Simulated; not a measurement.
**MoS2: Mo on a S site (antisite), symmetric start**

The reference is an 18-atom supercell of MoS$_{2}$ in the 2H-MoS2 type structure (space group P6_3/mmc, No. 194; a = 3.149 Å, c = 12.091 Å; layered, stacked along the Cartesian z axis) at its relaxed geometry.

One thing is altered: one S atom is replaced by Mo, atoms relaxed at fixed cell.

Calculations: DFT with PBE-D3(BJ), PAW potentials and a 420 eV plane-wave cutoff, no spin-orbit coupling, earlier PAW set. k-mesh 5×5×5 (Γ-centred); smearing 0.01 eV (Fermi–Dirac).

```tsv
quantity	base	changed	shift
pressure	0.0 GPa	-0.8 GPa	-0.8 GPa
gap of the supercell	0.82 eV	zero	–
total moment of the cell	–	2.0 μB	–
energy gained by relaxation	–	0.92 eV	–
largest displacement of a host atom from its site in the perfect cell	–	0.03 Å	–
shift of the substituted atom off its lattice site	–	0.43 Å	–
```

Final structure:

```
Mo7S11
1.0
    4.72416    -2.72750     0.00000
    0.00000     5.45499     0.00000
   -1.57472    -2.72750    12.09150
Mo S
7 11
Cartesian
  0.00000   1.81833   3.04368
  3.14944   1.81833   3.06421
  1.57472  -0.90917   3.06391
  1.54731   0.92502   9.09101
 -0.00003  -1.85000   9.09101
  3.17688  -1.80252   9.09101
  0.00000   1.81833   7.10016
  3.14944  -3.63666   7.49904
  1.57472  -0.90917   7.49876
  1.58194   0.90530   1.48638
 -0.00026   3.64484   1.48638
  3.14249  -1.82265   1.48638
  1.56658   0.91381   4.62925
  0.00005   3.62729   4.62925
  3.15753  -1.81360   4.62925
  0.00000   1.81833  10.64935
  3.14944  -3.63666  10.64265
  1.57472  -0.90917  10.64179
```

Other magnetic orders, which the real material may have, were not ruled out. The cell is small, so the values are those of an ordered compound at a high defect concentration; dilute-limit values will differ. The defect started on the symmetric site and kept its symmetry, so it may sit on a saddle. Gaps under 0.05 eV, about the width of the smearing, are given as zero. The defect cell is spin-polarised and ends with 2.0 μB. The program warned that a D3 coordination switch lies within reach, so dispersion energies are less smooth here.
